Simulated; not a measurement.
A structure of WS2 on WS2 on WS2 on WS2 on WS2 (WS2 trigonal-prismatic (1H); facing S atop S, which symmetry holds and which is mostly a maximum against sliding) off equilibrium:

```xyz
15
Lattice="3.1594 0.0000 0.0000 -1.5797 2.7361 0.0000 0.0000 0.0000 46.1000" Properties=species:S:1:pos:R:3 pbc="T T T"
S      1.5797     0.9120     9.0000
W      0.0000     1.8241    10.5700
S      1.5797     0.9120    12.1400
S      1.5797     0.9120    15.2400
W      0.0000     1.8241    16.8100
S      1.5797     0.9120    18.3800
S      1.5797     0.9120    21.4800
W      0.0000     1.8241    23.0500
S      1.5797     0.9120    24.6200
S      1.5797     0.9120    27.7200
W      0.0000     1.8241    29.2900
S      1.5797     0.9120    30.8600
S      1.5797     0.9120    33.9600
W      0.0000     1.8241    35.5300
S      1.5797     0.9120    37.1000
```

Calculation: PBE+D3(BJ) (plane waves to 420 eV, PAW). Scalar-relativistic, without spin–orbit coupling. Its k-point mesh 12×12×1, Fermi–Dirac width 0.01 eV. A dipole correction is on.

**Question.** What forces act on the atoms (eV/Å, in the order given)?

**Answer.** 
```csv
atom,Fx,Fy,Fz
S1,0.000,0.000,-0.123
W2,0.000,0.000,-0.001
S3,0.000,0.000,-0.257
S4,0.000,0.000,0.259
W5,0.000,0.000,0.001
S6,0.000,0.000,-0.258
S7,0.000,0.000,0.258
W8,0.000,0.000,0.000
S9,0.000,0.000,-0.258
S10,0.000,0.000,0.258
W11,0.000,0.000,-0.001
S12,0.000,0.000,-0.259
S13,0.000,0.000,0.257
W14,0.000,0.000,0.001
S15,0.000,0.000,0.123
```
